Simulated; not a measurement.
Step 6 of the relaxation of O interstitial started as a split pair with O in crystalline InGaZnO4 (ordered Ga and Zn layers), charge 0: positions (Å) and forces (eV/Å). Computed with PBE, PAW (plane waves to 420 eV). Γ-point k-points, no spin polarisation. The relaxation began from host sites, with small random moves. Other starts of this defect can end lower.

```
190
Lattice="-5.0340 8.7191 0.0000 10.0680 0.0000 0.0000 0.0000 0.0000 -26.1112" Properties=species:S:1:pos:R:3:forces:R:3 pbc="T T T"
In    -0.0011     0.0308     0.0554    0.0031    0.0176   -0.1541
In     1.6817     0.9587   -17.4285   -0.0118    0.0058   -0.0246
In    -0.0016     1.9371    -8.7803   -0.0025   -0.0017    0.0035
Ga     0.0010    -0.0811   -20.4177   -0.0296    0.2249    0.4368
Ga     1.6763     0.9636   -11.8354   -0.0004   -0.0005   -0.0117
Ga    -0.0017     1.9461    -3.1469    0.0066   -0.0418    0.0211
Zn    -0.0018     0.0083    -5.7029    0.0039    0.0031    0.0095
Zn     1.8519     1.1432   -23.2049    0.1111   -0.0457   -0.0011
Zn    -0.0016     1.9308   -14.3871   -0.0007    0.0077   -0.0028
O     -0.0019     0.0120    -3.1972    0.0016   -0.0007   -0.0431
O     -0.0020     0.0022    -7.7018    0.0021   -0.0026   -0.0114
O      0.0000    -0.0040   -18.5091   -0.0066   -0.0830    0.0035
O      1.6759     0.9690    -9.8610    0.0017   -0.0025   -0.0031
O      1.6783     0.9596   -13.8263   -0.0042   -0.0035    0.0044
O      1.6469     0.9705   -20.6044   -0.1639   -0.1589   -0.0324
O      1.7635     1.0384   -25.1875    0.0091   -0.0324   -0.1019
O     -0.0008     1.9293    -1.1716   -0.0039    0.0283    0.0109
O     -0.0017     1.9529    -5.1403   -0.0009    0.0000   -0.0200
O     -0.0019     1.9314   -11.8557    0.0032    0.0010    0.0033
O     -0.0013     1.9251   -16.3777   -0.0055    0.0063    0.0171
In     3.3638     0.0134    -0.1360    0.0017   -0.0235   -0.0121
In     5.0313     0.9558   -17.4887    0.0099    0.0042   -0.0068
In     3.3547     1.9392    -8.7796   -0.0033    0.0017   -0.0067
Ga     3.3307     0.0054   -20.5503    0.0226   -0.0521    0.0443
Ga     5.0320     0.9653   -11.8348    0.0023   -0.0150   -0.0108
Ga     3.3585     1.9522    -3.1675   -0.0245   -0.0238   -0.0199
Zn     3.3508     0.0041    -5.7230   -0.0074   -0.0031    0.0085
Zn     5.0301     0.9650   -23.1435   -0.0002    0.0382   -0.0187
Zn     3.3560     1.9318   -14.3882    0.0006   -0.0003   -0.0137
O      3.3540     0.0061    -3.1531   -0.0039   -0.0027   -0.0033
O      3.3546     0.0006    -7.7132    0.0019    0.0021    0.0002
O      3.3328    -0.0037   -18.5619    0.0183    0.0034   -0.0483
O      3.3475     0.0236   -22.5589    0.0663   -0.0694    0.0746
O      5.0322     0.9711    -9.8622   -0.0001   -0.0005    0.0079
O      5.0322     0.9619   -13.8242    0.0000   -0.0204   -0.0039
O      5.0313     0.9472   -20.5575   -0.0030    0.0017    0.0017
O      5.0325     0.9791   -25.1388    0.0015   -0.0046   -0.0056
O      3.3820     1.9667    -1.2103   -0.0055   -0.0071   -0.0099
O      3.3447     1.9383    -5.1510    0.0215    0.0169    0.0002
O      3.3536     1.9341   -11.8557    0.0001    0.0007    0.0002
O      3.3596     1.9225   -16.3829    0.0147   -0.0099   -0.0027
In     6.7014     0.0142    -0.1363    0.0006   -0.0379   -0.0118
In     8.3831     0.9584   -17.4290    0.0019   -0.0068   -0.0292
In     6.7097     1.9395    -8.7801    0.0045   -0.0039   -0.0048
Ga     6.7325     0.0056   -20.5523    0.0023   -0.0427    0.0599
Ga     8.3882     0.9641   -11.8358   -0.0032   -0.0043   -0.0130
Ga     6.7065     1.9518    -3.1686    0.0177   -0.0186   -0.0203
Zn     6.7141     0.0042    -5.7234    0.0034   -0.0075    0.0030
Zn     8.2109     1.1407   -23.2073   -0.0885   -0.0284    0.0121
Zn     6.7082     1.9325   -14.3885   -0.0003   -0.0041   -0.0175
O      6.7108     0.0062    -3.1556    0.0037   -0.0027    0.0015
O      6.7099     0.0004    -7.7138   -0.0032    0.0050    0.0031
O      6.7292    -0.0029   -18.5639   -0.0084    0.0053   -0.0263
O      6.7143     0.0254   -22.5598   -0.0699   -0.0740    0.0703
O      8.3885     0.9693    -9.8615   -0.0006   -0.0011   -0.0007
O      8.3860     0.9601   -13.8271    0.0048   -0.0061    0.0043
O      8.4194     0.9677   -20.6048    0.1513   -0.1427   -0.0138
O      8.3042     1.0391   -25.1894   -0.0294   -0.0369   -0.0908
O      6.6822     1.9659    -1.2111    0.0121   -0.0041   -0.0081
O      6.7202     1.9383    -5.1530   -0.0211    0.0176    0.0147
O      6.7107     1.9343   -11.8564   -0.0013    0.0014    0.0038
O      6.7038     1.9226   -16.3838   -0.0083   -0.0105   -0.0052
In    -1.6863     2.9330    -0.1517    0.0155    0.0258    0.0088
In    -0.0019     3.8635   -17.4711    0.0056   -0.0070   -0.0128
In    -1.6797     4.8456    -8.7842    0.0025    0.0033   -0.0033
Ga    -1.6716     2.8951   -20.5269    0.0114    0.0385   -0.0172
Ga    -0.0015     3.8708   -11.8337    0.0029    0.0106   -0.0127
Ga    -1.6786     4.8582    -3.1646    0.0213    0.0110    0.0038
Zn    -1.6759     2.9145    -5.7206    0.0140   -0.0024   -0.0027
Zn    -0.0024     3.9007   -23.1331   -0.0051    0.0007    0.0148
Zn    -1.6768     4.8352   -14.3970    0.0051   -0.0001   -0.0037
O     -1.6778     2.9222    -3.1629    0.0016   -0.0035    0.0093
O     -1.6787     2.9094    -7.7116   -0.0037   -0.0017   -0.0009
O     -1.6657     2.8742   -18.5451   -0.0067    0.0245   -0.0018
O     -1.7018     2.9811   -22.5310    0.0376    0.0765    0.0214
O     -0.0015     3.8743    -9.8623   -0.0005   -0.0040    0.0032
O     -0.0016     3.8678   -13.8187    0.0013    0.0007   -0.0019
O     -0.0017     3.8768   -20.5631    0.0070    0.0054    0.0110
O     -0.0011     3.8773   -25.1312   -0.0088   -0.0089   -0.0068
O     -1.6680     4.8731    -1.1840   -0.0064   -0.0081   -0.0122
O     -1.6835     4.8515    -5.1518    0.0000    0.0009    0.0046
O     -1.6804     4.8405   -11.8539   -0.0075    0.0033    0.0051
O     -1.6668     4.8263   -16.3864    0.0141    0.0033    0.0094
In     1.6833     2.9335    -0.1503   -0.0082    0.0171    0.0107
In     3.3446     3.8527   -17.4589   -0.0188   -0.0012   -0.0250
In     1.6764     4.8454    -8.7841   -0.0029    0.0073   -0.0080
Ga     1.6695     2.8970   -20.5316   -0.0150    0.0659    0.0252
Ga     3.3548     3.8718   -11.8362   -0.0057    0.0092   -0.0052
Ga     1.6752     4.8586    -3.1648   -0.0198    0.0059    0.0103
Zn     1.6724     2.9147    -5.7202   -0.0078   -0.0036    0.0021
Zn     3.3719     3.8688   -23.1511   -0.0287   -0.0457    0.0069
Zn     1.6731     4.8358   -14.3976   -0.0034   -0.0038    0.0037
O      1.6745     2.9225    -3.1626   -0.0039   -0.0032    0.0046
O      1.6754     2.9096    -7.7112    0.0034   -0.0043   -0.0014
O      1.6634     2.8762   -18.5447    0.0049    0.0190   -0.0221
O      1.6994     2.9849   -22.5361   -0.0495    0.0602    0.0574
O      3.3552     3.8737    -9.8619    0.0009    0.0009    0.0119
O      3.3547     3.8703   -13.8266   -0.0057    0.0037    0.0026
O      3.3572     3.8412   -20.5117   -0.0314   -0.0466    0.0389
O      3.3596     3.8916   -25.1431    0.0116    0.0216   -0.0127
O      1.6644     4.8727    -1.1840    0.0039   -0.0023   -0.0142
O      1.6805     4.8522    -5.1513   -0.0026   -0.0001   -0.0014
O      1.6776     4.8407   -11.8540    0.0009    0.0013    0.0040
O      1.6624     4.8274   -16.3868   -0.0127    0.0038    0.0206
In     5.0326     2.9197    -0.1059   -0.0078    0.0120    0.0553
In     6.7196     3.8516   -17.4621    0.0116   -0.0003   -0.0034
In     5.0323     4.8448    -8.7803   -0.0005    0.0013   -0.0093
Ga     5.0317     2.8821   -20.5187   -0.0016    0.0636   -0.0680
Ga     6.7100     3.8721   -11.8363    0.0039    0.0053   -0.0037
Ga     5.0324     4.8583    -3.1670   -0.0021    0.0230   -0.0033
Zn     5.0328     2.9182    -5.7082   -0.0062   -0.0046    0.0020
Zn     6.6946     3.8647   -23.1504    0.0231   -0.0364    0.0112
Zn     5.0325     4.8363   -14.3991   -0.0019    0.0052   -0.0084
O      5.0327     2.9265    -3.2279    0.0023   -0.0030    0.0012
O      5.0322     2.9090    -7.7055    0.0008   -0.0023    0.0249
O      5.0308     2.8862   -18.5395    0.0026   -0.0039    0.0111
O      5.0311     2.8992   -22.5297    0.0127   -0.0239   -0.0416
O      6.7093     3.8741    -9.8619    0.0001    0.0011    0.0107
O      6.7097     3.8703   -13.8265    0.0054    0.0052    0.0050
O      6.7076     3.8392   -20.5087    0.0269   -0.0415    0.0284
O      6.7051     3.8907   -25.1434   -0.0021    0.0206   -0.0015
O      5.0326     4.8486    -1.1982    0.0022    0.0108    0.0164
O      5.0320     4.8686    -5.1560    0.0020   -0.0247    0.0144
O      5.0323     4.8401   -11.8530    0.0006    0.0021    0.0039
O      5.0322     4.8217   -16.3934    0.0008    0.0060   -0.0138
In    -3.3574     5.8267    -0.1256    0.0630   -0.0127   -0.0321
In    -1.6729     6.7717   -17.4624   -0.0249   -0.0220   -0.0168
In    -3.3590     7.7522    -8.7824    0.0013    0.0001    0.0017
Ga    -3.3448     5.7684   -20.5020   -0.0614   -0.0328   -0.0790
Ga    -1.6802     6.7780   -11.8382    0.0138   -0.0022   -0.0068
Ga    -3.3632     7.7637    -3.1416   -0.0241    0.0319    0.0327
Zn    -3.3565     5.8275    -5.7212    0.0065    0.0197   -0.0025
Zn    -1.6978     6.7931   -23.1207   -0.0379   -0.0482    0.0129
Zn    -3.3592     7.7399   -14.3984   -0.0036    0.0034   -0.0016
O     -3.3547     5.8264    -3.1653   -0.0010    0.0116    0.0066
O     -3.3562     5.8164    -7.7126   -0.0036   -0.0068   -0.0017
O     -3.3091     5.7789   -18.5193    0.0213    0.0065    0.0393
O     -3.3345     5.7496   -22.5092    0.1007   -0.0188    0.0089
O     -1.6800     6.7817    -9.8644   -0.0034    0.0006    0.0140
O     -1.6782     6.7755   -13.8281    0.0114    0.0078   -0.0194
O     -1.6918     6.7845   -20.5788    0.0013    0.0315    0.0001
O     -1.6921     6.7959   -25.1219   -0.0180    0.0193    0.0207
O     -3.3899     7.7757    -1.1584    0.0192   -0.0188    0.0303
O     -3.3518     7.7583    -5.1384   -0.0048    0.0002   -0.0227
O     -3.3586     7.7460   -11.8550    0.0062   -0.0030    0.0016
O     -3.3630     7.7320   -16.3917    0.0190   -0.0152    0.0104
In    -0.0023     5.8237    -0.0530    0.0133    0.0198   -0.0031
In     1.6681     6.7719   -17.4618    0.0281   -0.0112   -0.0359
In    -0.0019     7.7512    -8.7865    0.0042   -0.0083   -0.0065
Ga    -0.0023     5.8201   -20.5484    0.0028    0.0131   -0.0284
Ga     1.6765     6.7784   -11.8387   -0.0108   -0.0019    0.0011
Ga    -0.0014     7.7578    -3.1630   -0.0063   -0.0095    0.0196
Zn    -0.0018     5.8220    -5.7171    0.0020    0.0047    0.0004
Zn     1.6876     6.7955   -23.1214    0.0545   -0.0660    0.0147
Zn    -0.0016     7.7459   -14.4040   -0.0031    0.0056    0.0397
O     -0.0020     5.8236    -3.1934    0.0014    0.0000   -0.0192
O     -0.0015     5.8159    -7.7107   -0.0018   -0.0048    0.0077
O     -0.0025     5.8091   -18.5700    0.0010    0.0119    0.0298
O     -0.0046     5.8394   -22.5489    0.0099    0.0013    0.0324
O      1.6764     6.7819    -9.8651    0.0022    0.0000    0.0163
O      1.6747     6.7760   -13.8276   -0.0104    0.0068   -0.0277
O      1.6868     6.7856   -20.5791   -0.0094    0.0200   -0.0030
O      1.6896     6.7963   -25.1229    0.0066    0.0217    0.0279
O     -0.0015     7.7409    -1.1795    0.0016    0.0100   -0.0053
O     -0.0017     7.7654    -5.1483    0.0003   -0.0051   -0.0069
O     -0.0023     7.7470   -11.8542    0.0030    0.0044    0.0057
O     -0.0018     7.7486   -16.4029   -0.0044   -0.0033    0.0310
In     3.3542     5.8268    -0.1273   -0.0718   -0.0122   -0.0305
In     5.0326     6.7411   -17.4795   -0.0037    0.0232   -0.0514
In     3.3555     7.7524    -8.7829   -0.0040   -0.0008   -0.0011
Ga     3.3414     5.7710   -20.5005    0.0448   -0.0424   -0.0911
Ga     5.0323     6.7773   -11.8359   -0.0054   -0.0049   -0.0136
Ga     3.3597     7.7641    -3.1429    0.0290    0.0249    0.0393
Zn     3.3534     5.8280    -5.7224   -0.0083    0.0137   -0.0007
Zn     5.0295     6.4440   -23.2089    0.0025   -0.3006   -0.1737
Zn     3.3555     7.7402   -14.3998    0.0057    0.0059    0.0034
O      3.3515     5.8269    -3.1648    0.0015    0.0097    0.0058
O      3.3524     5.8165    -7.7135    0.0063   -0.0068    0.0015
O      3.3053     5.7809   -18.5193   -0.0216   -0.0027    0.0458
O      3.3260     5.7501   -22.5078   -0.0972    0.0044    0.0023
O      5.0325     6.7824    -9.8616   -0.0015   -0.0026    0.0013
O      5.0321     6.7720   -13.8262   -0.0018    0.0092    0.0010
O      5.0327     6.6451   -20.3375    0.0067    0.1521   -0.0628
O      5.0314     6.7353   -25.1304    0.0062    0.0798   -0.0053
O      3.3867     7.7759    -1.1595   -0.0213   -0.0134    0.0329
O      3.3486     7.7580    -5.1402    0.0043    0.0028   -0.0130
O      3.3550     7.7467   -11.8555   -0.0028   -0.0073    0.0038
O      3.3584     7.7324   -16.3934   -0.0122   -0.0137    0.0211
O     -0.0096    -0.6192   -22.2373    0.0215    0.5903   -0.2062
O     -0.0010     0.4834   -23.2111   -0.0199   -0.1125    0.2359
```

The cell's energy here lies 0.047 eV above the relaxed end, reached after 10 steps.
